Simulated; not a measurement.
Given:

```
SrBeTe2
1.0
    4.36474     0.00000     0.00000
    0.00000    10.87273     0.00000
    0.00000     0.00000     5.19562
Te Be Sr
4 2 2
Direct
  0.00000   0.07652   0.73543
  0.50000   0.92348   0.23543
  0.00000   0.66438   0.87366
  0.50000   0.33562   0.37366
  0.50000   0.10324   0.50516
  0.00000   0.89676   0.00516
  0.50000   0.64189   0.38575
  0.00000   0.35811   0.88575
```

No spin polarisation.

Method: DFT with r2SCAN, PAW potentials and a 500 eV plane-wave cutoff, no spin-orbit coupling. Settings: 8×3×7 k-points, 0.05 eV Fermi–Dirac smearing.

Problem. Predict the hole mass, band gap and valence-band top at Γ.

Solution. The hole mass comes out as 1.4 mₑ along a, 0.67 mₑ along b, 0.47 mₑ along c (at Γ) and the band gap is 1.16 eV. The valence-band top at Γ (three highest levels, from the VBM) is 0.00, -0.29, -0.84 eV.

Each cell is one ordered arrangement of few atoms, which overstates ordering effects compared with a random alloy. With Te present, leaving out spin-orbit coupling can change the band edges. Masses are band curvatures over ±0.01 Å⁻¹ around the edge. Whether these cells are dynamically stable was not tested. The cell was made from BeTe by this change: x(Sr) = 0.5, 8 atoms, Pmn2_1. Under x(Sr) = 0.5, 8 atoms, Pmn2_1 the cell changed shape so far that it is another structure.
